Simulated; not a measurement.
The parent structure is Mo in the bcc (W type) structure (space group Im-3m, No. 229; a = 3.151 Å; relaxed with 0.1 eV smearing). Axes: x, y, z lie along the cube axes.

Computed with r2SCAN (PAW; 500 eV plane waves; no spin-orbit coupling).

Strains are applied to the cell and any free atomic positions relax.

One change was made to it. Results:

```json
[
 {"quantity": "pressure (mean of the normal stresses, compression positive)", "base": "0.0 GPa", "after": "-5.1 GPa"},
 {"quantity": "energy relative to the base (free energy F)", "base": "0 meV/atom", "after": "+9.2 meV/atom"},
 {"quantity": "shortest interatomic distance", "base": "272.9 pm", "after": "274.7 pm"}
]
```

Question: What was done to the base?
A) uniaxial strain ε_zz = +3.00 %
B) uniaxial strain ε_zz = +2.50 %
C) uniaxial strain ε_zz = +2.00 %
D) uniaxial strain ε_zz = +0.50 %
E) uniaxial strain ε_zz = +1.50 %

Answer: C, uniaxial strain ε_zz = +2.00 %. For comparison, the energy relative to the base in the other runs: uniaxial strain ε_zz = +3.00 % gives +20 meV/atom; uniaxial strain ε_zz = +2.50 % gives +14 meV/atom; uniaxial strain ε_zz = +1.50 % gives +5.2 meV/atom; uniaxial strain ε_zz = +0.50 % gives +0.6 meV/atom.

No phonon test of stability was made. All final runs are without spin polarisation.
